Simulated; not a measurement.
Start from ZrS$_{2}$ in the CdI2 type structure (space group P-3m1, No. 164; a = 3.635 Å, c = 5.720 Å; layered, stacked along the Cartesian z axis).

Modification: a hydrostatic pressure of 1.8 GPa.

Levels (PAW): PBE-D3(BJ) (420 eV, no spin-orbit coupling); r2SCAN (500 eV, no spin-orbit coupling); HSE06 (420 eV, without spin-orbit coupling); PBE+SOC (420 eV, spin-orbit coupling included).

One geometry, relaxed with PBE-D3(BJ), under each level:

The valence-band top lists the three highest levels at Γ (Kramers pairs under SOC), from the VBM.

```tsv
level	band gap	lowest conduction level above the VBM at special points	valence-band top at Γ	hole mass
PBE-D3(BJ)	0.43 eV	L 0.43 eV; M 0.64 eV; A 1.20 eV; Γ 1.28 eV	0.00, -0.37, -0.37 eV	0.19 mₑ along c, 2.2 mₑ across (at Γ)
r2SCAN	0.72 eV	L 0.72 eV; M 0.92 eV; A 1.49 eV; Γ 1.57 eV	–	0.20 mₑ along c, 2.3 mₑ across (at Γ)
HSE06	1.16 eV	L 1.16 eV; M 1.35 eV; A 2.03 eV; Γ 2.11 eV	–	–
PBE+SOC	0.43 eV	L 0.43 eV; M 0.63 eV; A 1.20 eV; Γ 1.27 eV	0.00, -0.33, -0.43 eV	0.19 mₑ along c, 1.9 mₑ across (at Γ)
```

Single points use the geometry relaxed with PBE-D3(BJ). Their cutoffs differ, which shifts pressures a little. HSE06 was sampled on its mesh, a few special points and the semilocal edge points, so its gap is an upper bound. Differences between runs with and without spin-orbit coupling are approximate. Load acts through the strain it causes; cell and atoms are relaxed under it. Masses are band curvatures over ±0.01 Å⁻¹ around the edge. No phonon test of stability was made.
